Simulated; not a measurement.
**A computed series for CaSi2: response to strain**

Base system: CaSi2 (space group P-3m1, No. 164; a = 3.8808 Å, c = 4.9298 Å). Axes: x lies along a and z along c of the hexagonal cell.

Strains are applied to the cell and any free atomic positions relax; under biaxial strain the out-of-plane vector relaxes too; under stress the whole cell relaxes.

Computed with r2SCAN/PAW, scalar-relativistic without spin-orbit coupling.

Notes on the quantities. pressure: mean of the normal stresses, compression positive.

```csv
change,pressure,volume per atom,space group
base,0.0 GPa,21.43 Å³,P-3m1 (No. 164)
"biaxial strain −3.21 %, plane normal [001], relaxed out of plane",4.2 GPa,20.64 Å³,P-3m1 (No. 164)
"biaxial strain −1.21 %, plane normal [001], relaxed out of plane",1.4 GPa,21.17 Å³,P-3m1 (No. 164)
"biaxial strain +2.55 %, plane normal [001], relaxed out of plane",-2.7 GPa,22.02 Å³,P-3m1 (No. 164)
isotropic strain −2.46 %,6.0 GPa,19.89 Å³,P-3m1 (No. 164)
isotropic strain +0.53 %,-1.1 GPa,21.78 Å³,P-3m1 (No. 164)
uniaxial strain ε_xx = +2.26 %,-1.7 GPa,21.92 Å³,C2/m (No. 12)
uniaxial strain ε_zz = −1.81 %,0.9 GPa,21.05 Å³,P-3m1 (No. 164)
"uniaxial stress, 8 GPa tension along z",–,23.51 Å³,P-3m1 (No. 164)
"uniaxial stress, 3 GPa tension along z",–,22.10 Å³,P-3m1 (No. 164)
```

Without a gap, meshes like the base's 14×14×10 leave anisotropic stresses uncertain by several tenths of a GPa, and small strain energies with them. Beyond what the load breaks, stability against distortions was not tested. The final runs are not spin-polarised.
